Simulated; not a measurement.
Start of a relaxation of bcc W (0 0 1) on zinc-blende InSb (0 0 1) (film strained to the substrate, started from cuts of the bulks and a machine-learned relaxation; slabs In4Sb4 and W12; the thin InSb slab has already lost its zinc-blende stacking in that relaxation), prepared with a machine-learned potential:

```xyz
20
Lattice="4.6934 0.0000 -0.0340 0.0000 4.6934 0.0204 -2.1438 1.6483 21.1260" Properties=species:S:1:pos:R:3 pbc="T T T"
In    -0.2385     4.6802     5.3040
In     3.2368     2.3841     0.9873
In    -1.3303     4.1035    11.2091
In     3.1776     2.5211     8.3217
Sb    -0.4243     2.3490     3.7391
Sb     0.9282     4.7326     0.8462
Sb     1.0091     1.7225    11.3224
Sb     2.0568     4.8701     7.1462
W      1.0433     1.7212    14.3419
W     -1.3001     4.0753    14.3504
W      1.0338     4.0703    12.9636
W     -1.3158     1.7392    12.9747
W      1.0751     1.7097    17.3519
W     -1.2688     4.0575    17.3825
W      1.0624     4.0637    15.9214
W     -1.2897     1.7187    15.9373
W      1.1144     1.6943    20.3140
W     -1.2455     4.0407    20.3395
W      1.0971     4.0474    18.9531
W     -1.2504     1.7004    18.9494
```

Method: PBE (plane waves to 420 eV, PAW). Scalar-relativistic, without spin–orbit coupling; the runs are not spin-polarised. Its k-point mesh 7×7×1, Fermi–Dirac width 0.05 eV.

Held fixed: cell quantities a, b, gamma; free forces relaxed under 0.04 eV/Å.

Question: What does it relax into, and how much energy is released?

Answer: The energy falls by 1.492 eV, and the end has space group P1. The InSb slab doesn't return to zinc-blende: it collapses into four layers that each hold one In and one Sb at nearly the same height, while the W film stays a strained bcc stack.

```xyz
20
Lattice="4.6931 -0.0005 -0.0615 -0.0020 4.6900 -0.1802 -2.2797 0.7527 19.4569" Properties=species:S:1:pos:R:3 pbc="T T T"
In    -2.5247     5.1068     4.1190
In     3.5759     2.6519     1.3202
In    -1.1460     2.9749     9.6194
In     2.4849     2.8694     6.8623
Sb    -0.6573     2.7637     4.2404
Sb     1.2213     4.9934     1.1574
Sb     1.1822     0.6359     9.8481
Sb     0.6386     5.2105     6.6701
W      1.2066     0.7557    12.9596
W     -1.1419     3.1007    12.8837
W      1.1825     3.0465    11.4618
W     -1.1593     0.7022    11.5836
W      1.2487     0.8734    16.0260
W     -1.0996     3.2192    15.9667
W      1.2265     3.1620    14.4696
W     -1.1201     0.8179    14.5922
W      1.2914     0.9888    19.0295
W     -1.0538     3.3347    18.9756
W      1.2677     3.2804    17.5488
W     -1.0727     0.9358    17.6627
```
